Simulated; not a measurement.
# A computed series for TlBr: response to strain

Consider TlBr in the CsCl type structure (space group Pm-3m, No. 221; a = 3.915 Å).

Strains are applied to the cell and any free atomic positions relax.

All numbers come from PBEsol, PAW, 420 eV (no spin-orbit coupling).

Notes on the quantities. energy relative to the base: free energy F.

```csv
case,hole mass,electron mass,energy relative to the base,volume per atom,band gap
base,"0.20 mₑ along k, 0.43 mₑ across (at X)","0.14 mₑ along k, 0.20 mₑ across (at X)",0 meV/atom,29.99 Å³,1.59 eV
isotropic strain −3.00 %,"0.14 mₑ along k, 0.37 mₑ across (at X)","0.11 mₑ along k, 0.18 mₑ across (at X)",+23 meV/atom,27.37 Å³,1.30 eV
isotropic strain −2.50 %,"0.15 mₑ along k, 0.38 mₑ across (at X)","0.11 mₑ along k, 0.19 mₑ across (at X)",+16 meV/atom,27.80 Å³,1.35 eV
isotropic strain −2.00 %,"0.16 mₑ along k, 0.39 mₑ across (at X)","0.12 mₑ along k, 0.19 mₑ across (at X)",+9.8 meV/atom,28.23 Å³,1.40 eV
isotropic strain −1.50 %,"0.17 mₑ along k, 0.40 mₑ across (at X)","0.12 mₑ along k, 0.19 mₑ across (at X)",+5.4 meV/atom,28.66 Å³,1.45 eV
isotropic strain −1.00 %,"0.18 mₑ along k, 0.41 mₑ across (at X)","0.13 mₑ along k, 0.20 mₑ across (at X)",+2.3 meV/atom,29.10 Å³,1.50 eV
isotropic strain +0.50 %,"0.21 mₑ along k, 0.44 mₑ across (at X)","0.14 mₑ along k, 0.21 mₑ across (at X)",+0.6 meV/atom,30.44 Å³,1.63 eV
isotropic strain +1.00 %,"0.22 mₑ along k, 0.45 mₑ across (at X)","0.15 mₑ along k, 0.21 mₑ across (at X)",+2.2 meV/atom,30.90 Å³,1.67 eV
isotropic strain +1.50 %,"0.23 mₑ along k, 0.46 mₑ across (at X)","0.15 mₑ along k, 0.21 mₑ across (at X)",+4.8 meV/atom,31.36 Å³,1.72 eV
isotropic strain +2.00 %,"0.25 mₑ along k, 0.47 mₑ across (at X)","0.16 mₑ along k, 0.22 mₑ across (at X)",+8.4 meV/atom,31.83 Å³,1.76 eV
```

Spin-orbit coupling, missing from the scalar runs, can matter with Tl. Masses are band curvatures over ±0.01 Å⁻¹ around the edge. Along k means along the line from Γ to the band edge. Stability against distortions was not tested.
